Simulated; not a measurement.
A computed series for HgTe: response to strain

The parent structure is HgTe in the zinc blende structure (space group F-43m, No. 216).

```
CELL_PARAMETERS angstrom
      0.00000     3.25489     3.25489
      3.25489     0.00000     3.25489
      3.25489     3.25489     0.00000
ATOMIC_POSITIONS crystal
  Hg 0.00000 0.00000 0.00000
  Te 0.25000 0.25000 0.25000
```

Cartesian axes are those of the cell as printed.

Strains are applied to the cell and any free atomic positions relax.

Calculations: PBEsol, no SOC.

Candidates:
(a) uniaxial strain ε_zz = +3.00 %
(b) uniaxial strain ε_zz = +1.50 %
(c) uniaxial strain ε_zz = −1.00 %

Notes on the quantities. energy relative to the base: free energy F.

### Question
Order them by energy relative to the base, lowest first.

### Answer
(c) uniaxial strain ε_zz = −1.00 % (+0.6 meV/atom), (b) uniaxial strain ε_zz = +1.50 % (+1.3 meV/atom), (a) uniaxial strain ε_zz = +3.00 % (+4.9 meV/atom)

A case with no gap was solved on a k-mesh chosen for an insulator, which is coarse for it. Stability against distortions was not tested. The final runs are not spin-polarised.
